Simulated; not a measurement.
Rock-salt LaSe

Computed with PBE-D4 (PAW).

Numerical settings: plane-wave cutoff 500 eV, scalar-relativistic PAW data made under PBE.

Cell: relaxed at this level.

```yaml
equilibrium_volume_per_atom: 27.59 Å³/atom
lattice_constant_a: 6.044 Å
```

Spin–orbit coupling is not included.

Static lattice: no zero-point or thermal effects.

The result took roughly 30 core-seconds.

The program is a quantum-chemistry and plane-wave code.
